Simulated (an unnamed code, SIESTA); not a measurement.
**Code comparison for LiHfSe2 (P-3m1, 4 atoms in the cell)**

Self-consistent single point.

```
CELL_PARAMETERS angstrom
      3.70598     0.00000     0.00000
     -1.85299     3.20947     0.00000
      0.00000     0.00000     6.59956
ATOMIC_POSITIONS crystal
  Li 0.00000 0.00000 0.50000
  Hf 0.00000 0.00000 0.00000
  Se 0.33333 0.66667 0.24830
  Se 0.66667 0.33333 0.75170
```

Shared settings, as the unnamed code writes them: kpoints.mp_grid.grid = 10 10 5; magnetization.spin_orbit = true; scf.occupations.method = gaussian; scf.occupations.width = 0.136 eV. Potentials and cutoffs stand in the table.

```
code                                                                                                                                                               model  pressure (GPa)  largest force (eV/Å)       cutoff
------  ----------------------------------------------------------------------------------------------------------------------------------------------------------------  --------------  --------------------  -----------
SIESTA  GGA PBEsol with spin-orbit coupling, numerical atomic orbitals DZP, PseudoDojo PBEsol fully relativistic norm-conserving potentials (rewritten from UPF to PSML)               –                 0.418  grid 350 Ry
unnamed                                                                                                         PBEsol with spin-orbit coupling, PAW files made with PBE           -1.78                 0.006      default
```

A dash marks a value that a program does not give, or that is left out as unsure.

The spread over the programs that give each value: largest force within 0.412 eV/Å.

SIESTA uses small atom-centred bases, whose incompleteness enters pressures, forces and empty levels differently from a plane-wave cutoff.

The starting cell comes from a database of computed structures (which also holds hypothetical and non-ambient phases and stackings), without a prior relaxation at this level.

Left out of this page: Elk (not drawn, or without a comparable value); FLEUR (with a known weakness of the program).

Keys are those of the unnamed code.
